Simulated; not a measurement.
The program is run on Ca2PbAu2 (P1, 10 atoms in the cell), and the run fails. The aim is a self-consistent single point with DFT, PBEsol, plane waves, default PAW files made with PBE.

Cell that was meant: a = 8.0380 Å, b = 8.0380 Å, c = 3.8254 Å, α = 90.00°, β = 90.00°, γ = 90.00°.

Part of the input:

Input:
```yaml
  pseudopotentials: { kind: paw }
scf:
  occupations: { method: cold, width: 0.272 eV }
  max_iter: 3
output:
  forces: true
  eigenvalues: true
```

Output, abridged:

```
SCF iter   1: F=—  HF=-82719.665344 eV  |F-HF|=—  |Δ(HF+E_count)|=         —  Δρ=6.09e-3  dr2=3.60e-1  ethr=1.77e-3  ⟨swp⟩=7.1  Hψ=10787  notcnv=0
all-band conjugate gradients solve this SCF's bands
preconditioner: auto → Kerker (q_TF=auto, 2.493 Å⁻¹)
SCF iter   2: F=—  HF=-82719.614780 eV  |F-HF|=—  |Δ(HF+E_count)|=   5.06e-2  S|Δr|=    0.00e0  Δρ=4.00e-3  dr2=1.80e-1  ethr=2.50e-4  ⟨swp⟩=5.3  Hψ=5622  notcnv=0
SCF iter   3: F=—  HF=-82719.568754 eV  |F-HF|=—  |Δ(HF+E_count)|=   4.60e-2  S|Δr|=    0.00e0  Δρ=7.61e-4  dr2=1.70e-3  ethr=1.25e-4  ⟨swp⟩=6.3  Hψ=6024  notcnv=0
Error: did not converge after 3 iterations: dr2 = 1.70e-3 (threshold 1.00e-7), under the density mixer `msr1`, which `scf.mixing.algorithm: auto` chose by the deck's other keys (type `scf.mixing.algorithm: msr1` to keep it); raise `scf.max_iter`, which need not help a stalled SCF, or adjust the mixing (`scf.mixing`) or, under a smearing, its width (`scf.occupations.width`, in either direction: another width is another result); this run sums exchange and correlation on more points than the dense box has (`basis.xc_grid`), where a deck that converges on the dense box may not converge: try another level (where the key is left out runs that use forces, runs that use the stress, [...]
```

### Question
What caused this, and what should be changed?

### Answer
The fault is an iteration limit that is too low. The loop is cut before its threshold is met, so whatever is printed at the end is not self-consistent. To fix it, raise the limit, or leave it to the default. The run ended unconverged after 3 iterations.

The sound input it was made from differs as follows (other fixes are possible):
```diff
-  max_iter: 3
```

With that input, the run converged in 8 iterations: free energy E − TS (on the zero of these files) -82719.5686 eV; Fermi level (on the code's own zero) 11.75 eV; pressure -0.42 GPa; largest force (vector length) 0.707 eV/Å (DFT, PBEsol, plane waves, default PAW files made with PBE).

On the sound input: the starting cell comes from a database of published, mostly measured structures (it also holds non-ambient and calculated ones), without a prior relaxation at this level. Its atoms were displaced at random from the sites of space group no. 127. The program's pressure includes its estimate of the finite-basis (Pulay) stress. Without a gap this mesh is coarse (it stands for a supercell whose shortest vector is 16 Å).
